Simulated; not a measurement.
A free triangular strip chain of Rh atoms, off equilibrium:

```
CELL_PARAMETERS angstrom
     13.50000     0.00000     0.00000
      0.00000    11.00000     0.00000
      0.00000     0.00000     2.48400
ATOMIC_POSITIONS crystal
  Rh 0.42333 0.50000 0.00000
  Rh 0.57667 0.50000 0.50000
```
Starting moments (μB, in the order of the record's atoms Rh Rh): 1.0 1.0.

The numbers are results of PBE (plane waves to 420 eV, PAW), not measurements. Mesh 1×1×122. Collinear spin, started with parallel moments. One-dimensional cell, images about 11 Å apart. A hypothetical model. Fermi–Dirac width 0.02 eV.

### Question
What forces act on the atoms (eV/Å, in the order given)?

### Answer
| atom | Fx | Fy | Fz |
|---|---|---|---|
| Rh1 | -1.138 | 0.000 | 0.000 |
| Rh2 | 1.138 | 0.000 | 0.000 |
